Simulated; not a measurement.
Rock-salt LuN was calculated with PBE+SOC (plane waves, PAW).

Run with plane-wave cutoff 520 eV, PAW data made under PBE.

Computed at the level's own relaxed cell.

Q: Predict the volume per atom and lattice constant a.

A: 
* **volume per atom**: 13.45 Å³/atom
* **lattice constant a**: 4.757 Å

Static lattice: no zero-point or thermal effects.
